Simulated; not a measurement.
Amorphous gallium oxide (Ga$_{28}$O$_{42}$), 70 atoms at 4.95 g/cm³, one PBE-relaxed geometry, zone centre. Methods: PBE, scalar-relativistic without spin-orbit coupling; r2SCAN, scalar-relativistic without spin-orbit coupling. Plane waves to 420 eV (r2SCAN 500 eV). At PBE the levels at the filled edge of the gap are localised (band-tail or defect states), and the nearest spread-out levels lie 2.1 eV apart at the zone centre. All rungs ran without spin polarisation.

A CHGNet melt-quench gave the starting glass, which DFT then relaxed. O atoms were pushed apart under 1.9 Å during the dynamics, to hinder bonds among them. The hot cell started wider than the set density and was brought back towards it in steps. It is the lowest in DFT energy of 2 quenches. It is a model cell: composition and starting density were chosen by hand, and all elements were melted together. No dispersion term was used. A short ab initio anneal came between quench and relaxation. Its density started from a set value of 4.73 and ended at 4.95 g/cm³. Cooling (nominally 350 K/ps over its main leg) ran many orders faster than in experiment, which tends to leave more defects and strain. One small periodic cell is one sample of the glass; other quenches scatter about these values. The volume was free in the relaxation, at fixed shape. Stress components on the final sampling reach 1.6 GPa.

The relaxation ran on the zone centre alone. At PBE the level gap is 1.20 eV on a 2×2×2 Γ-centred mesh, and the spacing at the zone centre alone 1.19 eV.

**Question.** What zone-centre spacing does r2SCAN give, roughly?

**Answer.** 1.71 eV (+0.52 eV against PBE).

The highest filled and the lowest empty state spread over these numbers of atoms (participation numbers): PBE: 3.0 and 64.1; r2SCAN: 3.0 and 63.8.
